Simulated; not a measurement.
The starting structures come from a database of crystals and need not be the phases stable at ambient conditions.

Here is the system:

```yaml
crystal:
  lattice:
    - [4.22178, 0.00000, 0.00000]
    - [1.57213, 3.93090, 0.00000]
    - [0.00000, 0.00000, 7.40480]
  atoms:
    - { symbol: Ag, position: [0.88611, 0.89597, 0.25000] }
    - { symbol: Ag, position: [0.11389, 0.10403, 0.75000] }
    - { symbol: Ag, position: [0.50000, 0.50000, 0.00000] }
    - { symbol: Ag, position: [0.50000, 0.50000, 0.50000] }
    - { symbol: S, position: [0.27249, 0.28478, 0.25000] }
    - { symbol: S, position: [0.72751, 0.71522, 0.75000] }
```

Space group of this cell: P2_1/m. The cell is taken as given; by PBEsol its mean pressure is -3.1 GPa.

Level of theory: PBEsol (plane waves, PAW).

The current runs along the normal of the first two printed vectors; no spin-orbit coupling. Scaled by the factor s: all lengths (ions clamped). Meshes 8×8×4 and 8×8 across the current in all rows.

| s | mean pressure (GPa) | slowest mid-gap decay constant κ (1/Å) |
|---|---|---|
| 0.98 | 1.3 | ? |
| 1.00 | -3.1 | 0.197 |
| 1.02 | -6.2 | 0.207 |

Take the slope of the slowest mid-gap decay constant κ against ln s from the two given rows, extrapolate to s = 0.98, and say what the run there gives.

Slope = (0.207 − 0.197) / ln 1.02 = 0.505 1/Å. The line gives 0.197 + (0.505) × ln 0.98 = 0.187 1/Å. The run gives 0.187 1/Å, as the line does.
